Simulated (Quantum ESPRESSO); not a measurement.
How a calculation on ZnS (P6_3mc, 12 atoms in the cell) responds to its settings

```xyz
12
Lattice="3.7291 0.0000 0.0000 -1.8646 3.2295 0.0000 0.0000 0.0000 18.2921" Properties=species:S:1:pos:R:3 pbc="T T T"
Zn     0.0000     2.1530    15.2421
Zn     1.8646     1.0765     6.0960
Zn     1.8646     1.0765    12.1983
Zn     0.0000     2.1530     3.0522
Zn     0.0000     0.0000     9.1449
Zn     0.0000     0.0000    18.2910
S      0.0000     2.1530    17.5260
S      1.8646     1.0765     8.3800
S      1.8646     1.0765    14.4820
S      0.0000     2.1530     5.3360
S      0.0000     0.0000    11.4346
S      0.0000     0.0000     2.2885
```

Base run A: Quantum ESPRESSO 7.5 with PBE, PSlibrary PAW (PBE) pseudopotentials, self-consistent single point.

Its settings: ecutwfc = 50 Ry; ecutrho = 300 Ry; occupations = smearing; smearing = gauss; degauss = 0.0036749 Ry; potentials = {Zn: Zn.pbe-dn-kjpaw_psl.1.0.0.UPF, S: S.pbe-n-kjpaw_psl.1.0.0.UPF}; K_POINTS = automatic 4 4 1 0 0 0; conv_thr = 1e-10 Ry; mixing_beta = 0.5.

The starting cell comes from a database of computed structures (which also holds hypothetical and non-ambient phases and stackings), without a prior relaxation at this level. Its lattice was rescaled by a random factor within 2.5 % of one. In the base run, with a pressure of about 7 GPa the cell is away from its equilibrium volume at this level.

Run A gave: pressure (GPa) 7.32; largest force (eV/Å) 0.031; gap on the mesh (eV) 2.435.

Runs:
- B: input_dft: default → pw91 [PW91]
- C: input_dft: default → wc [Wu-Cohen GGA]
- D: input_dft: default → b86bpbe [B86bPBE]
- E: input_dft: default → vdw-df [vdW-DF]
- F: input_dft: default → vdw-df2 [vdW-DF2]
- G: input_dft: default → vdw-df-cx [vdW-DF-cx]
- H: input_dft: default → vdw-df-obk8 [optB88-vdW]
- I: input_dft: default → vdw-df-ob86 [optB86b-vdW]
- J: input_dft: default → vdw-df2-b86r [rev-vdW-DF2]

What does run B change against A?

The pressure goes from 7.32 to 7.09 GPa, the largest force moves little (0.031 to 0.030 eV/Å) and the gap on the mesh goes from 2.435 to 2.406 eV.

What does run D change against A?

The pressure goes from 7.32 to 7.98 GPa, the largest force stays at 0.031 eV/Å and the gap on the mesh moves little (2.435 to 2.442 eV).

| run | pressure (GPa) | largest force (eV/Å) | gap on the mesh (eV) |
|---|---|---|---|
| A | 7.32 | 0.031 | 2.435 |
| B | 7.09 | 0.030 | 2.406 |
| C | 3.35 | 0.028 | 2.264 |
| D | 7.98 | 0.031 | 2.442 |
| E | 11.07 | 0.034 | 2.538 |
| F | 13.24 | 0.043 | 2.320 |
| G | 3.87 | 0.030 | 2.332 |
| H | 6.59 | 0.032 | 2.346 |
| I | 5.09 | 0.031 | 2.349 |
| J | 5.34 | 0.030 | 2.304 |
